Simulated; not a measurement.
Take CrAs in the NiAs type structure (space group P6_3/mmc, No. 194; ferromagnetic; a cell from a computed database, its experimental status unchecked; relaxed with 0.1 eV smearing) as the base.

```
CELL_PARAMETERS angstrom
      3.57507     0.00000     0.00000
     -1.78754     3.09610     0.00000
      0.00000     0.00000     5.52018
ATOMIC_POSITIONS crystal
  Cr 0.00000 0.00000 0.00000
  Cr 0.00000 0.00000 0.50000
  As 0.33333 0.66667 0.25000
  As 0.66667 0.33333 0.75000
```

Cartesian axes are those of the cell as printed.

Level of theory: PBEsol (plane waves to 420 eV, PAW, no spin-orbit coupling).

Modification: the cell is compressed by 2.57 % along x with no lateral relaxation; the atoms relax in the strained cell.

Q: Predict the stress tensor and what it implies for the stiffness.

A: Stress of the strained cell less that of the base (GPa, compression positive):
```
    4.3     0.0     0.0
    0.0     2.2     0.0
    0.0     0.0     2.2
```

Then −Δσ_ii/ε with ε = -0.0257 gives secant stiffness values (nonlinear terms included at this strain): C11 ≈ 168 GPa, C12 ≈ 84 GPa and C13 ≈ 84 GPa.

As a check, the harmonic strain energy −½ V₀ Δσ:ε is 5.3 meV/atom; the computed energy rise is 5.3 meV/atom.

The magnetic state is the one reached from the starting moments; the real material's order can differ, and small cells can't hold many antiferromagnetic ones. Stability against distortions was not tested.

The program is a code for electronic structure.
